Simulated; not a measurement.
## ZrS2: thickness series

The parent structure is ZrS2 in the CdI2 type structure (space group P-3m1, No. 164; a = 3.5781 Å, c = 5.5398 Å; layered, stacked along the Cartesian z axis).

Free-standing slabs (3 atom(s) a layer) normal to the stacking axis with 15 Å of vacuum; in-plane cell relaxed.

Levels (PAW): PBEsol-D3(BJ) (420 eV, no spin-orbit coupling); r2SCAN (500 eV, without spin-orbit coupling); HSE06 (420 eV, spin-orbit coupling left out).

Band gaps by level, all at the geometries relaxed with PBEsol-D3(BJ):

```
case      PBEsol-D3(BJ)   r2SCAN    HSE06
--------  -------------  -------  -------
base            0.29 eV  0.66 eV  1.09 eV
1 layer         0.94 eV  1.33 eV  1.80 eV
2 layers        0.82 eV  1.21 eV  1.67 eV
3 layers        0.76 eV  1.13 eV  1.61 eV
```

Single points use the geometry relaxed with PBEsol-D3(BJ). HSE06 was sampled on its mesh, a few special points and the semilocal edge points, so its gap is an upper bound. Stability against distortions was not tested. ZrS2 has a gap at all three levels, and its size depends strongly on the level of theory.
